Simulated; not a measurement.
A self-consistent single point of BeO (P6_3mc, 4 atoms in the cell) with the unnamed code.

Method of the run: PBE (plane waves, PAW; the unnamed code).

```yaml
crystal:
  lattice:
    - [2.72095, 0.00000, 0.00000]
    - [-1.36048, 2.35642, 0.00000]
    - [0.00000, 0.00000, 4.41934]
  atoms:
    - { symbol: Be, position: [0.33333, 0.66667, 0.00016] }
    - { symbol: Be, position: [0.66667, 0.33333, 0.50016] }
    - { symbol: O, position: [0.33333, 0.66667, 0.37734] }
    - { symbol: O, position: [0.66667, 0.33333, 0.87734] }
```

Reference input (self-consistent single point, DFT, PBE, plane waves, default PAW files): basis.ecutwfc = 420 eV; kpoints.mp_grid.grid = 7 7 4; hamiltonian.xc = pbe; hamiltonian.pseudopotentials = {kind: paw} (the program's default PAW files); scf.occupations.method = fixed. This run's input differs from it in these lines:

Unnamed-code input:
```diff
@@ -12,3 +12,3 @@
 basis:
-  ecutwfc: 420.0
+  ecutwfc: 210.0
 kpoints:
```

The program printed (abridged):

```
SCF iter   1: F=—  HF=-1317.111295 eV  |F-HF|=—  |Δ(HF+E_count)|=         —  Δρ=1.32e-1  dr2=1.86e0  ethr=1.77e-3  ⟨swp⟩=5.2  Hψ=1642  notcnv=0  defer=47
all-band conjugate gradients solve this SCF's bands
preconditioner: auto → none
SCF iter   2: F=—  HF=-1316.527584 eV  |F-HF|=—  |Δ(HF+E_count)|=   5.84e-1  Δρ=4.16e-2  dr2=2.35e-1  ethr=1.77e-3  ⟨swp⟩=2.0  Hψ=723  notcnv=0  defer=45
SCF iter   3: F=—  HF=-1316.502757 eV  |F-HF|=—  |Δ(HF+E_count)|=   2.48e-2  Δρ=2.23e-2  dr2=2.99e-2  ethr=1.47e-3  ⟨swp⟩=2.8  Hψ=466  notcnv=0  defer=48
SCF iter   4: F=—  HF=-1316.508884 eV  |F-HF|=—  |Δ(HF+E_count)|=   6.13e-3  Δρ=1.72e-3  dr2=1.40e-4  ethr=1.87e-4  ⟨swp⟩=3.0  Hψ=480  notcnv=0  defer=48
SCF iter   5: F=—  HF=-1316.509110 eV  |F-HF|=—  |Δ(HF+E_count)|=   2.27e-4  Δρ=1.62e-4  dr2=3.91e-6  ethr=8.76e-7  ⟨swp⟩=2.0  Hψ=519  notcnv=0  defer=48
SCF iter   6: F=—  HF=-1316.508505 eV  |F-HF|=—  |Δ(HF+E_count)|=   6.05e-4  Δρ=2.88e-5  dr2=9.74e-8  ethr=6.25e-10  ⟨swp⟩=4.9  Hψ=1552  notcnv=0
SCF iter   7: F=-1316.508505 eV  HF=-1316.508505 eV  |F-HF|=1.05e-9  |Δ(HF+E_count)|=   9.98e-9  Δρ=1.04e-5  dr2=1.19e-8  ethr=6.09e-10  ⟨swp⟩=2.1  Hψ=868  notcnv=0
SCF 1 converged in 7 iterations: F = -1316.508505 eV  dr2 = 1.19e-8
Free energy (F): -1316.508505 eV
Internal energy: -1316.508505 eV  (E = F + TS)
E sigma→0 (E₀):  -1316.508505 eV
Fermi energy:    5.924198 eV
--- Forces (eV/Å), atoms counted from 1 ---
  atom   1  Be     0.00000000    -0.00000000    -0.00532351
  atom   2  Be     0.00000000     0.00000000    -0.00532351
  atom   3  O      0.00000000     0.00000000     0.00579117
  atom   4  O      0.00000000    -0.00000000     0.00579117
--- Stress (GPa, compression-positive) ---
       16.759950       0.000000       0.000000
        0.000000      16.759950       0.000000
        0.000000       0.000000      19.262188
  P = ⅓ Tr σ = 17.5940 GPa (175.940 kbar)
  The stress holds the Pulay correction. Without it, at fixed plane waves, as pw.x and ABINIT print it: P = -191.4895 GPa
```

The run converged in 7 iterations. Against the reference run the free energy goes up by 2.47 eV/atom, the pressure goes from -2.07 to 17.59 GPa, the largest force goes from 0.025 to 0.006 eV/Å and the gap on the mesh goes from 7.361 to 6.652 eV.

The starting cell comes from a database of computed structures (which also holds hypothetical and non-ambient phases and stackings), without a prior relaxation at this level. Its lattice was rescaled by a random factor within 2.5 % of one. The unnamed code's pressure includes its estimate of the finite-basis (Pulay) stress. Without the estimate this run gives -191.49 GPa. The cutoff lies below the one recommended for these files.
